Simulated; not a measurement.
# SnSe under a change: pressure 9 GPa

Start from SnSe in the GeS type structure (space group Pnma, No. 62; a = 11.230 Å, b = 4.112 Å, c = 4.237 Å).

The change: a hydrostatic pressure of 9 GPa.

Computed with Kohn–Sham DFT with the PBEsol-D3(BJ) functional, run with PAW and 420 eV plane waves, no spin-orbit coupling. k-mesh 3×8×8 (Γ-centred); smearing 0.05 eV (Fermi–Dirac).

The volume per atom falls by 3.023 Å³, from 24.46 Å³ to 21.43 Å³ and the shortest interatomic distance drops by 0.063 Å, from 2.731 Å to 2.668 Å. The enthalpy H = E + PV relative to the base's energy is +1.28 eV/atom and the band gap goes from 0.21 eV to zero.

The mesh was chosen for an insulator and is coarse for the gapless case. Load acts through the strain it causes; cell and atoms are relaxed under it. Stability against distortions was not tested. Competing high-pressure phases were not computed. All final runs are without spin polarisation. Along this pressure series the structure jumps between pressure 1.8 GPa and pressure 4.2 GPa; cells beyond that are another form of it. The program warned that a D3 coordination switch lies within reach, so dispersion energies are less smooth here. The zero or small gap of SnSe can change with the level of theory.
